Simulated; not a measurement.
Some atoms of an NVE trajectory of CoSi2 (fluorite type), cell Co32Si64, with the crystal as the starting point [in the run: it stayed crystalline; mean temperature 790 K (target 800 K); density 4.83 g/cm³, volume +3 % from the start crystal's]; time step 2.0 fs, velocity Verlet. The numbers are results of PBE (plane waves, PAW), not measurements. On the run's last frame a denser k-mesh moved the forces by 0.036 eV/Å rms, the static pressure by -0.03 GPa and the free energy by 3 meV/atom, which is about how far such values are converged.

| atom | mass (u) | x y z (Å) | v (Å/fs) | F (eV/Å) |
|---|---|---|---|---|
| Si5 | 28.085 | 3.91544 3.71928 1.37803 | -0.001826 -0.004006 -0.000764 | 0.5791 -0.6221 -0.2183 |
| Si44 | 28.085 | 4.02918 8.85652 9.60621 | -0.004845 -0.001020 0.007927 | -1.0115 0.8091 -0.5757 |
| Si56 | 28.085 | 9.43895 3.71897 3.95449 | 0.008428 -0.002618 -0.003781 | -0.1697 0.3976 0.5591 |
| Co82 | 58.933 | 5.35304 8.01218 2.65593 | 0.003218 0.004756 0.000632 | 0.4502 -3.1461 1.1356 |
| Si92 | 28.085 | 9.36166 9.07157 9.36016 | -0.001383 0.002201 -0.004522 | 1.5701 0.6208 1.1822 |
| Co93 | 58.933 | 5.18333 4.93733 5.27085 | -0.006708 -0.004840 -0.001540 | 1.8754 0.2644 1.5098 |

Give their positions one step later.

x' = x + vΔt + FΔt²/(2m), with 1 eV/(Å·u) = 0.0096485 Å/fs².
```csv
atom,x' y' z' (Å)
Si5,3.91219 3.71084 1.37635
Si44,4.01880 8.85504 9.62167
Si56,9.45569 3.71401 3.94732
Co82,5.35963 8.02066 2.65757
Si92,9.35998 9.07640 9.35193
Co93,5.17052 4.92774 5.26827
```
